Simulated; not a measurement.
Input and output of a self-consistent single point for AgGaSe2 (I-42d, 8 atoms in the cell) (unnamed code)

Method of the run: PBE (plane waves, PAW; the unnamed code).

Input as run:

Unnamed-code input:
```yaml
# AgGaSe2
crystal:
  lattice:
    - [-2.95127300, 2.95127300, 5.36057600]
    - [2.95127300, -2.95127300, 5.36057600]
    - [2.95127300, 2.95127300, -5.36057600]
  atoms:
    - { symbol: Ga, position: [0.50000000, 0.50000000, 0.00000000] }
    - { symbol: Ga, position: [0.25000000, 0.75000000, 0.50000000] }
    - { symbol: Ag, position: [0.00000000, 0.00000000, 0.00000000] }
    - { symbol: Ag, position: [0.75000000, 0.25000000, 0.50000000] }
    - { symbol: Se, position: [0.87500000, 0.83500000, 0.46000000] }
    - { symbol: Se, position: [0.16500000, 0.62500000, 0.04000000] }
    - { symbol: Se, position: [0.37500000, 0.41500000, 0.54000000] }
    - { symbol: Se, position: [0.58500000, 0.12500000, 0.96000000] }
kpoints:
  mp_grid: { grid: [3, 3, 3] }
hamiltonian:
  xc: pbe
  pseudopotentials: { kind: paw }
scf:
  occupations: { method: fermi_dirac, width: 0.0015 Ry }
output:
  forces: true
  eigenvalues: true
  stress: true
```

The program printed (abridged):

```
WARN basis.ecutwfc = 420 eV, the default
WARN dft: RAYON_NUM_THREADS=1 ignored (pool sized by the plan → 1); use --threads N
Pseudopotentials: kind: paw
Pseudopotential: Ga, paw, valence charge 13
Pseudopotential: Ag, paw, valence charge 19
Pseudopotential: Se, paw, valence charge 16
Crystal: 8 atoms, lattice volume = 186.763 Å³
Basis set: ecut = 420 eV, 3625 PW (Γ), exchange–correlation on 96×96×96 points (8 copies of the dense FFT grid, shifted against one another)
Bands: 77, of which v1, the nominal top of the filled ones, is band 64 counted from 1 (63 counted from 0)
Symmetry: 8 space group operations
Space group: I-42d (ITA 122), of the structure as read, at distance tolerance 5.7e-5 Å
k-points: 6 of 27 (time reversal used)
Initial density: superposition of atomic densities (neutral atoms: chi_scale 0, normalization atom), corrected by the library's trained network
Initial wavefunctions: pseudopotential atomic-orbital guess
Eigensolver: davidson
Functional: x = pbe(κ = 0.804, μ = 0.2195149727645171), c = pbe(β = 0.06672455060314922)
SCF iter   1: F=—  HF=-44626.592593 eV  |F-HF|=—  |Δ(HF+E_count)|=         —  Δρ=5.87e-4  dr2=4.32e-4  ethr=1.77e-3  ⟨swp⟩=6.0  Hψ=1564  notcnv=0
all-band conjugate gradients solve this SCF's bands
preconditioner: auto → Resta (q_TF=auto, 2.562 Å⁻¹)
SCF iter   2: F=—  HF=-44626.596144 eV  |F-HF|=—  |Δ(HF+E_count)|=   3.55e-3  Δρ=3.73e-4  dr2=1.95e-4  ethr=3.38e-7  ⟨swp⟩=3.0  Hψ=1045  notcnv=0  defer=20
SCF iter   3: F=—  HF=-44626.596211 eV  |F-HF|=—  |Δ(HF+E_count)|=   6.66e-5  Δρ=1.62e-4  dr2=3.47e-5  ethr=1.52e-7  ⟨swp⟩=2.0  Hψ=638  notcnv=0  defer=20
SCF iter   4: F=—  HF=-44626.596384 eV  |F-HF|=—  |Δ(HF+E_count)|=   1.73e-4  Δρ=6.02e-5  dr2=4.00e-6  ethr=2.71e-8  ⟨swp⟩=2.0  Hψ=638  notcnv=0  defer=20
SCF iter   5: F=—  HF=-44626.596389 eV  |F-HF|=—  |Δ(HF+E_count)|=   4.53e-6  Δρ=1.76e-5  dr2=4.72e-7  ethr=3.13e-9  ⟨swp⟩=2.0  Hψ=758  notcnv=0  defer=20
SCF iter   6: F=-44626.596389 eV  HF=-44626.596389 eV  |F-HF|=1.98e-8  |Δ(HF+E_count)|=   8.90e-7  Δρ=7.42e-6  dr2=9.52e-8  ethr=7.81e-11  ⟨swp⟩=8.5  Hψ=2109  notcnv=0
SCF 1 converged in 6 iterations: F = -44626.596389 eV  dr2 = 9.52e-8
SCF converged after 6 iterations
Free energy (F): -44626.596389 eV
Harris-Foulkes:  -44626.596389 eV  (|F-HF|=1.98e-8)
Internal energy: -44626.596389 eV  (E = F + TS)
E sigma→0 (E₀):  -44626.596389 eV
Fermi energy:    9.026755 eV
--- Per-component energies (eV) ---
  E_band       = -2349.675438
  E_kinetic    = 1768.632259
  E_local      = -20128.113205  (includes V_loc(G=0)·N_el)
  E_nonlocal   = -1367.711303
  E_hartree    = 9567.521057
  E_xc         = -925.950992
  E_vxc        = -980.200440  (∫ρ·V_xc dr)
  E_paw        = -19432.230239  (= ΣΔE_a)
  E_vpaw       = -777.305695  (= ΣTr[D̂ρ^β])
  E_aug_tail   = -0.002049  (compensation charges beyond the density's cutoff)
  E_ewald      = -14108.741917
  E_smearing   = -0.000000  (= −TS)
  E_closure    = -0.000000  (closes the sum)
  Σ components = -44626.596389   (vs F -44626.596389, Δ=0.00e0)
--- Forces (eV/Å), atoms counted from 1 ---
  atom   1  Ga     0.00000000     0.00000000    -0.00000000
  atom   2  Ga     0.00000000    -0.00000000     0.00000000
  atom   3  Ag     0.00000000     0.00000000     0.00000000
  atom   4  Ag     0.00000000     0.00000000     0.00000000
  atom   5  Se     0.81767550    -0.00000000     0.00000000
  atom   6  Se    -0.00000000    -0.81767550     0.00000000
  atom   7  Se    -0.81767550    -0.00000000    -0.00000000
  atom   8  Se    -0.00000000     0.81767550     0.00000000
  max |Σ_I F_I| component: 1.11e-16 eV/Å
--- Stress (GPa, compression-positive) ---
        6.971565      -0.000000       0.000000
       -0.000000       6.971565       0.000000
       -0.000000       0.000000       6.660879
  P = ⅓ Tr σ = 6.8680 GPa (68.680 kbar)
  The stress holds the Pulay correction. Without it, at fixed plane waves, as pw.x and ABINIT print it: P = 6.8316 GPa
--- Band table (eV; the first three rows and the last of 6) ---
  k-point 0: bands = ["-82.0685", "-82.0684", "-45.5950", "-45.5941", "-45.5711", "-45.5711", "-45.5706", "-45.5706", "-38.7952", "-38.7952", "-38.7951", "-38.7951", "-38.7921", "-38.7920", "-38.7917", "-38.7917", "-38.7336", "-38.7335", "-38.7334", [...]
  k-point 1: bands = ["-82.0684", "-82.0684", "-45.5948", "-45.5943", "-45.5710", "-45.5710", "-45.5707", "-45.5707", "-38.7952", "-38.7952", "-38.7951", "-38.7951", "-38.7920", "-38.7919", "-38.7918", "-38.7918", "-38.7335", "-38.7335", "-38.7334", [...]
  k-point 2: bands = ["-82.0685", "-82.0684", "-45.5948", "-45.5942", "-45.5711", "-45.5710", "-45.5707", "-45.5705", "-38.7952", "-38.7952", "-38.7952", "-38.7951", "-38.7921", "-38.7919", "-38.7918", "-38.7918", "-38.7335", "-38.7335", "-38.7334", [...]
  k-point 5: bands = ["-82.0684", "-82.0684", "-45.5946", "-45.5944", "-45.5711", "-45.5710", "-45.5706", "-45.5705", "-38.7952", "-38.7952", "-38.7952", "-38.7951", "-38.7920", "-38.7920", "-38.7918", "-38.7918", "-38.7335", "-38.7335", "-38.7334", [...]
```

The run converged in 6 iterations.

The starting cell has typed, rounded lattice constants, without a prior relaxation at this level. Its lattice was rescaled by a random factor within 2.5 % of one. With a pressure of about 7 GPa the cell is away from its equilibrium volume at this level. The unnamed code's pressure includes its estimate of the finite-basis (Pulay) stress.
